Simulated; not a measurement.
A (0001) superlattice of 6 layers of ZnO and 6 of CdO (both in the wurtzite type), in-plane lattice that of ZnO strained by +2 %; the cell holds Zn6O12Cd6 (CdO held in this type, which need not be the stable form). The layers are 15.6 Å (ZnO) and 19.1 Å (CdO) thick, and the averaged potential energy of an electron has a slope of +8.2 MV/cm × e in ZnO.

Level of theory: PBE (plane waves to 420 eV, PAW). No spin–orbit coupling. Its k-point mesh 12×12×1, Fermi–Dirac width 0.01 eV. At this level the superlattice has no gap (filled and empty bands overlap by 0.03 eV), so free carriers can screen the fields, and the slopes aren't those of an insulating stack.

What slope does periodicity ask of CdO, and what drop builds up across ZnO?

The potential must return over a period, so the slope in CdO is −(+8.2) × 15.6 / 19.1 = -6.7 MV/cm × e if the steps at the two interfaces cancel; the supercell shows -5.7. The drop across ZnO is 1.27 eV.
